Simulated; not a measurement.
The starting structures come from a database of crystals and need not be the phases stable at ambient conditions.

By PBEsol, the system below comes out a metal.

Without scattering a metal conducts by its projected Fermi surface.

Data:

```yaml
crystal:
  lattice:
    - [5.74265, 0.00000, 0.00000]
    - [2.87133, 6.38432, 0.00000]
    - [0.00000, 3.83784, 1.28227]
  atoms:
    - { symbol: Al, position: [0.25000, 0.00000, 0.50000] }
    - { symbol: Al, position: [0.75000, 0.00000, 0.50000] }
    - { symbol: Cu, position: [0.50000, 0.00000, 0.00000] }
```

Space group of this cell: I4/mmm. The cell is taken as given.

The current flows along the normal of the first two printed cell vectors, the (111) plane of the conventional cell. No spin-orbit coupling; the value is a mean over 0.1 eV about the Fermi level.

Compute, with PBEsol, the ballistic conductance per area.

0.83 × 10¹⁵ S/m² for both spins.
